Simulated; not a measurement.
A structure of MgI2 on MgI2 on MgI2 (MgI2 octahedral (1T); facing atoms over hollows or bridges) off equilibrium:

```
CELL_PARAMETERS angstrom
      4.13330     0.00000     0.00000
     -2.06665     3.57955     0.00000
      0.00000     0.00000    34.40000
ATOMIC_POSITIONS crystal
  I  0.66667 0.33333 0.26163
  Mg 0.00000 0.00000 0.31105
  I  0.33333 0.66667 0.36047
  I  0.66667 0.33333 0.45058
  Mg 0.00000 0.00000 0.50000
  I  0.33333 0.66667 0.54942
  I  0.66667 0.33333 0.63953
  Mg 0.00000 0.00000 0.68895
  I  0.33333 0.66667 0.73837
```

Computed with PBE+D3(BJ) (plane waves to 420 eV, PAW). Spin–orbit coupling is left out. Its k-point mesh 9×9×1, Fermi–Dirac width 0.01 eV. A dipole correction is on.

Problem. What forces act on the atoms (eV/Å, in the order given)?

Solution. 
```json
[
 {"atom": "I1", "Fx": "0.000", "Fy": "0.000", "Fz": "0.106"},
 {"atom": "Mg2", "Fx": "0.000", "Fy": "0.000", "Fz": "0.002"},
 {"atom": "I3", "Fx": "0.000", "Fy": "0.000", "Fz": "-0.323"},
 {"atom": "I4", "Fx": "0.000", "Fy": "0.000", "Fz": "0.336"},
 {"atom": "Mg5", "Fx": "0.000", "Fy": "0.000", "Fz": "0.001"},
 {"atom": "I6", "Fx": "0.000", "Fy": "0.000", "Fz": "-0.337"},
 {"atom": "I7", "Fx": "0.000", "Fy": "0.000", "Fz": "0.322"},
 {"atom": "Mg8", "Fx": "0.000", "Fy": "0.000", "Fz": "-0.001"},
 {"atom": "I9", "Fx": "0.000", "Fy": "0.000", "Fz": "-0.107"}
]
```
